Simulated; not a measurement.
Consider Al in the fcc (Cu type) structure (space group Fm-3m, No. 225; a = 3.9839 Å; relaxed with 0.1 eV smearing). Axes: x, y, z lie along the cube axes.

Computed with LDA, without spin-orbit coupling.

Base values:

| Property | Result |
|---|---|
| Pressure | 0.0 GPa |

Modification: biaxial strain +0.50 %, plane normal [001], relaxed out of plane (Cartesian); in-plane vectors clamped, the third vector and the atoms free.

Question: Predict the new energy relative to the base.

Answer: The energy hardly moves.

Question: How does this affect the out-of-plane strain?

Answer: The out-of-plane strain amounts to -0.59 %.

Question: Estimate the effect on the pressure.

Answer: The pressure (mean of the normal stresses, compression positive) goes from zero to -0.3 GPa.

No phonon test of stability was made.
